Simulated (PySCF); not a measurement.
PySCF 2.14.0, HF/def2-svp: CC1(C)[SiH2]O[Si@H]1Cl, 16 atoms. The geometry is a generated start, not checked to be a minimum at this level.

```
Quantity                                   Value
-------------------------------  ---------------
task                                      energy
method                                        hf
basis                                   def2-svp
mol.max_memory                           7000 MB
mf.init_guess                    minao (default)
mf.DIIS                          CDIIS (default)
mf.diis_space                        8 (default)
mf.conv_tol                      1e-09 (default)
basis functions (reference run)              155
```

```xyz
16

C     -0.7283    -1.1740     0.9711
C     -0.1963    -0.1387    -0.0123
C     -1.0648    -0.0064    -1.2526
Si     1.6819    -0.2613    -0.3490
O      1.9792     0.9619     0.7371
Si     0.4019     1.4728     0.7857
Cl     0.2225     3.1417    -0.3688
H     -0.1047    -1.2901     1.8664
H     -0.8016    -2.1611     0.4981
H     -1.7363    -0.9061     1.3111
H     -0.6696     0.6982    -1.9942
H     -2.0744     0.3311    -0.9886
H     -1.1727    -0.9738    -1.7586
H      2.0654     0.1366    -1.7238
H      2.2704    -1.5407     0.1093
H     -0.0724     1.7100     2.1690
```
Charge 0, spin multiplicity 1.

The reference run uses exact four-centre integrals. Single runs; times are not shown.

Settings tried, all else as in the reference:
- COSX exchange (sgx_fit, pjs) with fitted J, mf.with_df.grids_level_i = 1, mf.with_df.grids_level_f = 1
- COSX exchange (sgx_fit, pjs) with fitted J, mf.with_df.grids_level_i = 1, mf.with_df.grids_level_f = 3
- density fitting, auxbasis = autoaux
- COSX exchange (sgx_fit, pjs) with fitted J, mf.with_df.grids_level_i = 1, mf.with_df.grids_level_f = 2 (default)
- density fitting of J alone, exact K
- density fitting, auxbasis = def2-universal-jfit
- density fitting

Q: Which settings reproduce the reference to 0.10 meV/atom in energy?

A: Within it: COSX exchange (sgx_fit, pjs) with fitted J, mf.with_df.grids_level_i = 1, mf.with_df.grids_level_f = 1. Outside: density fitting; COSX exchange (sgx_fit, pjs) with fitted J, mf.with_df.grids_level_i = 1, mf.with_df.grids_level_f = 2 (default); COSX exchange (sgx_fit, pjs) with fitted J, mf.with_df.grids_level_i = 1, mf.with_df.grids_level_f = 3; density fitting of J alone, exact K; density fitting, auxbasis = autoaux; density fitting, auxbasis = def2-universal-jfit.

| setting | energy against the reference |
|---|---|
| COSX exchange (sgx_fit, pjs) with fitted J, mf.with_df.grids_level_i = 1, mf.with_df.grids_level_f = 1 | +0.059 meV/atom |
| density fitting | +0.24 meV/atom |
| COSX exchange (sgx_fit, pjs) with fitted J, mf.with_df.grids_level_i = 1, mf.with_df.grids_level_f = 2 (default) | −0.29 meV/atom |
| COSX exchange (sgx_fit, pjs) with fitted J, mf.with_df.grids_level_i = 1, mf.with_df.grids_level_f = 3 | −0.32 meV/atom |
| density fitting of J alone, exact K | −0.33 meV/atom |
| density fitting, auxbasis = autoaux | +0.71 meV/atom |
| density fitting, auxbasis = def2-universal-jfit | +8900 meV/atom |

Total energies are compared; such shifts often cancel in part in energy differences. sgx_fit (COSX, pjs=True) fits J as well, so its difference is the sum of the grid's shift in exchange and the fit's in Coulomb. With mf.with_df.grids_level_f = 1 the two nearly cancel, so its close match is chance and not a sign of a better grid; on finer grids the difference settles near that of fitted J alone (−0.33 meV/atom). def2-universal-jfit is made for Coulomb alone and misses functions that exchange needs. Also tried and not ranked: density fitting, auxbasis = def2-universal-jkfit (same energy as a listed run); COSX exchange (sgx_fit, pjs) with fitted J, mf.with_df.grids_level_i = 1, mf.with_df.grids_level_f = 4 (cut by our time limit). The tolerance is a choice made for this comparison.
